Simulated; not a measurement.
## CdF2: response to strain

Base system: CdF$_{2}$ in the fluorite structure (space group Fm-3m, No. 225; a = 5.384 Å). Axes: x, y, z lie along the cube axes.

Strains are applied to the cell and any free atomic positions relax; under biaxial strain the out-of-plane vector relaxes too.

The values are results of an electronic-structure code, PBEsol, PAW, cutoff 420 eV, scalar-relativistic without spin-orbit coupling, not measurements.

| change | band gap | out-of-plane strain | gap character |
|---|---|---|---|
| base | 2.94 eV | – | – |
| biaxial strain −3.00 %, plane normal [001], relaxed out of plane | 2.98 eV | +2.53 % | indirect, P → Γ |
| biaxial strain −2.50 %, plane normal [001], relaxed out of plane | 2.98 eV | +2.08 % | indirect, P → Γ |
| biaxial strain −2.00 %, plane normal [001], relaxed out of plane | 2.98 eV | +1.64 % | indirect, P → Γ |
| biaxial strain −1.50 %, plane normal [001], relaxed out of plane | 2.98 eV | +1.22 % | indirect, P → Γ |
| biaxial strain +0.50 %, plane normal [001], relaxed out of plane | [?] | [?] | indirect, G → Γ |
| biaxial strain +1.00 %, plane normal [001], relaxed out of plane | 2.89 eV | -0.76 % | indirect, R → Γ |
| biaxial strain +2.00 %, plane normal [001], relaxed out of plane | 2.81 eV | -1.46 % | indirect, X–R (71 % along) → Γ |
| biaxial strain +2.50 %, plane normal [001], relaxed out of plane | 2.77 eV | -1.80 % | indirect, X–R (71 % along) → Γ |
| biaxial strain +3.00 %, plane normal [001], relaxed out of plane | 2.72 eV | -2.12 % | indirect, X–R (71 % along) → Γ |

Question: Complete the table.

Answer: 
- biaxial strain +0.50 %, plane normal [001], relaxed out of plane, band gap: 2.92 eV
- biaxial strain +0.50 %, plane normal [001], relaxed out of plane, out-of-plane strain: -0.39 %

No phonon test of stability was made. Labels are those of the standard path for the cell's own space group.
